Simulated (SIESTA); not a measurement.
Worked example: self-consistent single point of Rb3Zn (I4/mmm, 4 atoms in the cell) in SIESTA.

Method: GGA PBEsol, numerical atomic orbitals DZP, PseudoDojo PBEsol standard norm-conserving potentials (rewritten from UPF to PSML) (SIESTA).

```xyz
4
Lattice="-3.1397 3.1397 6.3175 3.1397 -3.1397 6.3175 3.1397 3.1397 -6.3175" Properties=species:S:1:pos:R:3 pbc="T T T"
Rb     0.0000     3.1397     3.1588
Rb     3.1397     0.0000     3.1588
Rb     0.0000     0.0000     6.3175
Zn     0.0000     0.0000     0.0000
```

Reference input (self-consistent single point, DFT, LDA PW92, numerical atomic orbitals DZP, PseudoDojo LDA standard norm-conserving potentials (rewritten from UPF to PSML)): XC.functional = LDA; XC.authors = PW92; potentials = PseudoDojo LDA standard; PAO.BasisSize = DZP; PAO.EnergyShift = 0.01 Ry; MeshCutoff = 400 Ry; kgrid.MonkhorstPack = 5 5 5; OccupationFunction = MP; OccupationMPOrder = 0; ElectronicTemperature = 272 meV; MaxSCFIterations = 150; SCF.Mixer.Method = Broyden. This run's input differs from it in these lines:

```diff
@@ -1,2 +1,2 @@
-# files in the folder: Rb.psml Zn.psml (PseudoDojo LDA standard)
+# files in the folder: Rb.psml Zn.psml (PseudoDojo PBEsol standard)
 SystemName  Rb3Zn
@@ -24,4 +24,4 @@
 
-XC.functional                LDA
-XC.authors                   PW92
+XC.functional                GGA
+XC.authors                   PBEsol
 PAO.BasisSize                DZP
```

The program printed (abridged):

```
        iscf     Eharris(eV)        E_KS(eV)     FreeEng(eV)     dDmax    Ef(eV) dHmax(eV)
   scf:    1    -7410.525053    -7727.387767    -7727.890923  2.348427 -0.880815 95.931120
   scf:    2    -7914.003944    -7885.781147    -7885.873978  2.578323 -2.190625  2.545623
   scf:    3    -7885.942768    -7885.863218    -7885.955242  0.024919 -2.204406  2.116852
   scf:    4    -7886.180620    -7886.058516    -7886.146488  0.134061 -2.298440  0.289244
   scf:    5    -7886.060959    -7886.059759    -7886.147749  0.003796 -2.310101  0.272999
   [... 4 lines left out ...]
   scf:   10    -7886.062884    -7886.062891    -7886.151662  0.000135 -2.349043  0.004974
   scf:   11    -7886.062878    -7886.062884    -7886.151664  0.000192 -2.349234  0.003190
   scf:   12    -7886.062872    -7886.062878    -7886.151665  0.000147 -2.349440  0.001736
   scf:   13    -7886.062874    -7886.062876    -7886.151665  0.000082 -2.349511  0.000996
SCF Convergence by DM+H criterion
max |DM_out - DM_in|         :     0.0000815705
max |H_out - H_in|      (eV) :     0.0009959574
SCF cycle converged after 13 iterations

Using DM_out to compute the final energy and forces

siesta: E_KS(eV) =            -7886.0629

siesta: E_KS - E_eggbox =     -7886.0629

siesta: Atomic forces (eV/Ang):
     1   -0.000006    0.000006    0.000000
     2    0.000006   -0.000006   -0.000000
     3    0.000000   -0.000000    0.000000
     4    0.000000    0.000000   -0.000000
   Tot    0.000000    0.000000    0.000000
   Max    0.000006
   Res    0.000003    sqrt( Sum f_i^2 / 3N )
   Max    0.000006    constrained

Stress tensor Voigt[x,y,z,yz,xz,xy] (kbar):       -1.19       -1.19        2.62        0.12        0.12       -0.02
(Free)E + p*V (eV/cell)    -7886.1637
   [... lines left out ...]
siesta: FreeEng =     -7886.151665
siesta: Cell volume =        249.104279 Ang**3
siesta:          -0.07713680         -0.07721522  kBar
   [... lines left out ...]
              0.085   2.019   2.017   2.015   2.017   2.020  -0.026  -0.026

             -0.024  -0.026  -0.027

mulliken: Qtot =       47.000

Mulliken Atomic Populations:
Atom #   charge [q] valence [e]  Species
     1    -0.195022    9.195022  Rb
     2    -0.195022    9.195022  Rb
     3    -0.023549    9.023549  Rb
     4     0.413594   19.586406  Zn
 Total     0.000000
```

The run converged in 13 iterations. Against the reference run the pressure goes from -0.45 to -0.01 GPa.

The starting cell comes from a database of computed structures (which also holds hypothetical and non-ambient phases and stackings), without a prior relaxation at this level. Values carry the incompleteness of an atom-centred basis. The Mulliken charges depend strongly on how diffuse, overlapping orbitals share the electrons: the positive Zn and negative Rb are no sign of charge transfer from Zn to Rb, which is the more electropositive metal.

Cost on one core of a shared machine: roughly 70 s.
